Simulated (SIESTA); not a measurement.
A self-consistent single point of InCuS2 (I-42d, 8 atoms in the cell) with SIESTA.

Computed with GGA PBE, numerical atomic orbitals DZP, PseudoDojo PBE standard norm-conserving potentials (rewritten from UPF to PSML) (SIESTA).

The change in words: lattice scaled by 0.98. Reference geometry:
```xyz
8
Lattice="-2.8016 2.8016 5.6465 2.8016 -2.8016 5.6465 2.8016 2.8016 -5.6465" Properties=species:S:1:pos:R:3 pbc="T T T"
In     0.0000     0.0000     5.6465
In     2.8016     0.0000     2.8233
Cu     0.0000     2.8016     2.8233
Cu     0.0000     0.0000     0.0000
S      1.5622     1.4008     7.0582
S      4.2024     1.2394    -1.4116
S      1.2394     1.4008     1.4116
S     -1.4008     1.5622     4.2349
```

Reference input (self-consistent single point, DFT, GGA PBE, numerical atomic orbitals DZP, PseudoDojo PBE standard norm-conserving potentials (rewritten from UPF to PSML)): XC.functional = GGA; XC.authors = PBE; potentials = PseudoDojo PBE standard; PAO.BasisSize = DZP; PAO.EnergyShift = 0.01 Ry; MeshCutoff = 350 Ry; kgrid.MonkhorstPack = 4 4 4; OccupationFunction = FD; ElectronicTemperature = 580.23 K; MaxSCFIterations = 150; SCF.Mixer.Method = Broyden; SCF.Mixer.Weight = 0.25. This run's input differs from it in these lines:

```diff
@@ -11,7 +11,7 @@
 %endblock ChemicalSpeciesLabel
-LatticeConstant              6.897918 Ang
+LatticeConstant              6.759959 Ang
 %block LatticeVectors
-    -0.406151972    0.406151972    0.818584825
-     0.406151972   -0.406151972    0.818584825
-     0.406151972    0.406151972   -0.818584825
+    -0.406152020    0.406152020    0.818584846
+     0.406152020   -0.406152020    0.818584846
+     0.406152020    0.406152020   -0.818584846
 %endblock LatticeVectors
@@ -19,10 +19,10 @@
 %block AtomicCoordinatesAndAtomicSpecies
-     0.000000000    0.000000000    0.818584825  1
-     0.406151972    0.000000000    0.409292413  1
-     0.000000000    0.406151972    0.409292413  2
+     0.000000000    0.000000000    0.818584846  1
+     0.406152020    0.000000000    0.409292423  1
+     0.000000000    0.406152020    0.409292423  2
      0.000000000    0.000000000    0.000000000  2
-     0.226470340    0.203075986    1.023231031  3
-     0.609227958    0.179681633   -0.204646206  3
-     0.179681633    0.203075986    0.204646206  3
-    -0.203075986    0.226470340    0.613938619  3
+     0.226470366    0.203076010    1.023231058  3
+     0.609228029    0.179681653   -0.204646212  3
+     0.179681653    0.203076010    0.204646212  3
+    -0.203076010    0.226470366    0.613938635  3
 %endblock AtomicCoordinatesAndAtomicSpecies
```

Output (repeated stretches shortened):

```
        iscf     Eharris(eV)        E_KS(eV)     FreeEng(eV)     dDmax    Ef(eV) dHmax(eV)
   scf:    1   -13157.169134   -14483.133343   -14483.211343  1.415290  1.240406127.911471
   scf:    2   -14649.173068   -15053.290308   -15053.290308  2.129337 -3.820145 54.755509
   scf:    3   -15139.232310   -15099.565515   -15099.565515  0.328178 -3.711827 35.017616
   scf:    4   -15146.065087   -15126.802805   -15126.802805  0.517127 -3.538869 12.541873
   scf:    5   -15131.924854   -15131.546283   -15131.547246  0.261286 -3.090321  1.667189
   [... 6 lines left out ...]
   scf:   12   -15131.640158   -15131.640157   -15131.640669  0.000071 -3.180109  0.016431
   scf:   13   -15131.640177   -15131.640170   -15131.640677  0.000239 -3.180927  0.000561
   scf:   14   -15131.640170   -15131.640170   -15131.640677  0.000013 -3.181003  0.000898
   scf:   15   -15131.640170   -15131.640170   -15131.640677  0.000010 -3.181092  0.000576
SCF Convergence by DM+H criterion
max |DM_out - DM_in|         :     0.0000098640
max |H_out - H_in|      (eV) :     0.0005759983
SCF cycle converged after 15 iterations

Using DM_out to compute the final energy and forces

siesta: E_KS(eV) =           -15131.6402

siesta: E_KS - E_eggbox =    -15131.6402

siesta: Atomic forces (eV/Ang):
     1   -0.001098   -0.001122    0.000337
     2   -0.001122   -0.001098    0.000337
     3   -0.001537   -0.001727    0.001579
     4   -0.001727   -0.001537    0.001579
     5    0.191243    0.001687   -0.001489
     6    0.000875   -0.188042   -0.000889
     7   -0.188042    0.000875   -0.000889
     8    0.001687    0.191243   -0.001489
   Tot    0.000279    0.000279   -0.000924
   Max    0.191243
   Res    0.077433    sqrt( Sum f_i^2 / 3N )
   Max    0.191243    constrained

   [... lines left out ...]
siesta: FreeEng =    -15131.640677
   [... lines left out ...]
siesta:    -0.020356    0.000001    0.000435
siesta:     0.000001   -0.020356    0.000435
siesta:     0.000435    0.000435   -0.023331

siesta: Cell volume =        166.852652 Ang**3

siesta: Pressure (static):
siesta:                Solid            Molecule  Units
siesta:           0.00023251          0.00022993  Ry/Bohr**3
siesta:           0.02134768          0.02111113  eV/Ang**3
siesta:          34.20274763         33.82375285  kBar
```

The run converged in 15 iterations. Against the reference run the free energy rises by 8.1 meV/atom, the pressure goes from -1.16 to 3.42 GPa, the largest force goes from 0.069 to 0.191 eV/Å and the gap on the mesh goes from 0.148 to 0.389 eV.

The starting cell comes from a database of computed structures (which also holds hypothetical and non-ambient phases and stackings), without a prior relaxation at this level. Its lattice was rescaled by a random factor within 2.5 % of one. For this run, on top of that: lattice scaled by 0.98. Values carry the incompleteness of an atom-centred basis. With a pressure of about 3 GPa the cell is away from its equilibrium volume at this level.

Cost on one core of a shared machine: roughly 2 min.
